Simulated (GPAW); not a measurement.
A self-consistent single point of K2Te (Fm-3m, 3 atoms in the cell) with GPAW.

Computed with PBEsol-D3(0), GPAW PAW datasets PBEsol (made by gpaw-setup) (plane waves; GPAW).

```yaml
crystal:
  lattice:
    - [0.00000, 4.11650, 4.11650]
    - [4.11650, 0.00000, 4.11650]
    - [4.11650, 4.11650, 0.00000]
  atoms:
    - { symbol: Te, position: [0.00000, 0.00000, 0.00000] }
    - { symbol: K, position: [0.25000, 0.25000, 0.25000] }
    - { symbol: K, position: [0.75000, 0.75000, 0.75000] }
```

Reference input (self-consistent single point, DFT PBEsol, plane waves, GPAW PAW datasets PBEsol (made by gpaw-setup)): mode = pw; ecut = 600 eV; xc = PBEsol; kpts = 5 5 5; mesh shift (steps) = 0 0 0; occupations.name = fermi-dirac; occupations.width = 0.05 eV; nbands = -9; convergence.density = 1e-05 e/electron; convergence.energy = 1e-05 eV/electron; symmetry.symmorphic = false; symmetry.tolerance = 0.0005. This run's input differs from it in these lines:

```diff
@@ -1,3 +1,5 @@
 from ase import Atoms
+from ase.calculators.mixing import SumCalculator
 from ase.units import GPa
+from dftd3.ase import DFTD3
 from gpaw import GPAW, PW, FermiDirac
@@ -17,4 +19,4 @@
             occupations=FermiDirac(0.05),
-            nbands=-9,
-            convergence={'density': 1e-05, 'energy': 1e-05},
+            nbands=-6,
+            convergence={'density': 1e-05, 'energy': 1e-05, 'bands': -4},
             symmetry={'symmorphic': False, 'tolerance': 0.0005},
@@ -22,3 +24,5 @@
 
-atoms.calc = calc
+disp = DFTD3(damping='d3zero', params_tweaks={'method': 'pbesol', 'atm': False})
+
+atoms.calc = SumCalculator([calc, disp])
```

Output (repeated stretches shortened):

```
     iter     time        total  log10-change:
                         energy   eigst   dens
iter:   1 --:--:--    -9.796625   +0.21
iter:   2 --:--:--    -9.694541   +0.05  -1.17
iter:   3 --:--:--    -9.223608   -0.65  -1.21
iter:   4 --:--:--    -9.206250   -1.08  -1.43
iter:   5 --:--:--    -9.203594   -1.57  -1.47
   [... 2 lines left out ...]
iter:   8 --:--:--    -9.195832   -3.36  -2.50
iter:   9 --:--:--    -9.196683   -3.44  -3.09
iter:  10 --:--:--    -9.195895   -3.87  -2.73
iter:  11 --:--:--    -9.195897   -4.57  -3.98
iter:  12 --:--:--    -9.195897c  -4.84  -4.04
iter:  13 --:--:--    -9.195899c  -5.20  -4.17
iter:  14 --:--:--    -9.195899c  -5.50  -4.18
iter:  15 --:--:--    -9.195899c  -5.82  -4.30
iter:  16 --:--:--    -9.195899c  -6.28  -4.34
iter:  17 --:--:--    -9.195899c  -6.58  -4.49
iter:  18 --:--:--    -9.195899c  -6.90  -4.54
iter:  19 --:--:--    -9.195899c  -7.25  -4.61
iter:  20 --:--:--    -9.195899c  -7.62c -4.71
iter:  21 --:--:--    -9.195899c  -8.08c -4.74
iter:  22 --:--:--    -9.195899c  -8.60c -4.71
iter:  23 --:--:--    -9.195899c  -8.61c -4.71
iter:  24 --:--:--    -9.195899c  -8.75c -4.86
iter:  25 --:--:--    -9.195899c  -9.18c -4.94
iter:  26 --:--:--    -9.195899c  -8.54c -5.00c
Converged after 26 iterations.

Dipole moment: (0.000000, 0.000000, -0.000000) |e|*Ang

Energy contributions relative to reference atoms: (reference = -217432.759696)

Kinetic:         +1.507235
Potential:       -0.156852
External:        +0.000000
XC:              -9.352809
Entropy (-ST):   -0.000000
Local:           -1.193473
SIC:             +0.000000
--------------------------
Free energy:     -9.195899
Extrapolated:    -9.195899

Showing only first 2 kpts
 Kpt  Band  Eigenvalues  Occupancy
  0    10      0.72457    2.00000
  0    11      0.72457    2.00000
  0    12      2.82581    0.00000
  0    13      5.71726    0.00000

  1    10      0.72980    2.00000
  1    11      0.72980    2.00000
  1    12      3.73076    0.00000
  1    13      5.29077    0.00000

Fermi level: 1.91787

Gap: 2.060 eV
Transition (v -> c):
   [... lines left out ...]
Direct gap: 2.101 eV
Transition at: (s=0, k=0, n=11, [0.00, 0.00, 0.00])
Energy (eV): -9.589039

Forces in eV/Ang:
  0 Te   -0.00000    0.00000   -0.00000
  1 K    -0.00000    0.00000   -0.00000
  2 K    -0.00000    0.00000    0.00000

Stress tensor:
     0.004269     0.000000    -0.000000
     0.000000     0.004269    -0.000000
    -0.000000    -0.000000     0.004269
Stress (GPa, Voigt): [ 0.8927  0.8927  0.8927 -0.      0.      0.    ]
```

The run converged in 26 iterations. GPAW prints stress with tension positive. Against the reference run the pressure goes from -0.68 to -0.89 GPa.

The starting cell comes from a database of published, mostly measured structures (it also holds non-ambient and calculated ones), without a prior relaxation at this level. Spin-orbit coupling is off.

Cost on one core of a shared machine: roughly 50 s.
